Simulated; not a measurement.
**Si vacancy (V_Si) (metastable 2H silicon carbide host)**

The numbers are results of PBE, PAW (plane waves to 420 eV), not measurements. A 3×2×2 supercell of 96 sites was used; the energies come from a 2×2×2 shifted sampling of its zone. Site at the start: the Si site. Charged cells carry a point-charge image correction with potential alignment at far atoms. Dielectric constants: PBE linear response of the host. Host gap at this level: 2.31 eV. These values are not converged in cell size to better than tenths of an eV. PBE underestimates the host's gap, which shifts levels and can delocalise carriers. Spin–orbit coupling is left out. Each state is the lowest found from its start.

Formation energies E_f are given with the Fermi level at the valence-band maximum. Chemical conditions: C-rich (Δμ(Si) = -0.40 eV; only phases computed here count, gases as isolated molecules at 0 K); Si-rich (Δμ(Si) = 0.00 eV; only phases computed here count, gases as isolated molecules at 0 K). Reference phases: Si: silicon.

| charge | moment (μB) | largest move off a lattice site (Å) | image correction with alignment (eV) | E_f, C-rich (eV) | E_f, Si-rich (eV) | above the lowest spin state (eV) |
|---|---|---|---|---|---|---|
| +1† | 1.0 | 0.22 | -0.09 | – | – | 0.00 |
| +1† | 0.1 | 0.22 | -0.10 | – | – | 0.00 |
| 0 | 2.0 | 0.22 | 0.00 | 7.24 | 7.64 | 0.00 |
| 0† | not spin-polarised | 0.23 | 0.00 | 7.52 | 7.92 | 0.28 |
| −1 | 3.0 | 0.18 | 0.41 | 7.81 | 8.21 | 0.00 |
| −1 | 1.0 | 0.22 | 0.41 | 7.89 | 8.29 | 0.08 |
| −2 | 2.0 | 0.18 | 1.16 | 9.35 | 9.75 | 0.00 |
| −2† | not spin-polarised | 0.20 | 1.17 | – | – | 0.20 |
| −3 | 1.0 | 0.19 | 2.25 | 11.36 | 11.76 | 0.00 |
| −3 | 1.0 | 0.19 | 2.25 | 11.36 | 11.76 | 0.00 |

† Not used for the transition levels. Charge +1: level within 0.1 eV of a band edge or past it, so no level is given for this charge; its 0.1 μB state also has a level filled in part. Neutral, not spin-polarised: a level filled in part. The levels of charges 0 and −2 rest on their spin-polarised states, which are lower.

Starting moments that weren't kept: charge +1 began with 3 μB and ended with 1.0; charge +1 began with 1 μB and ended with 0.1; charge −3 began with 3 μB and ended with 1.0.

Transition levels above the valence-band maximum: ε(0/−1) = 0.57 eV; ε(−1/−2) = 1.55 eV; ε(−2/−3) = 2.01 eV. On the lower envelope of the bound states, inside the gap: (0/−1) at 0.57 eV; (−1/−2) at 1.55 eV; (−2/−3) at 2.01 eV.

Flagged in the runs: a host whose relaxation on this sampling wasn't shown to rest.

All states together cost about 5 core-hours (a rough figure).
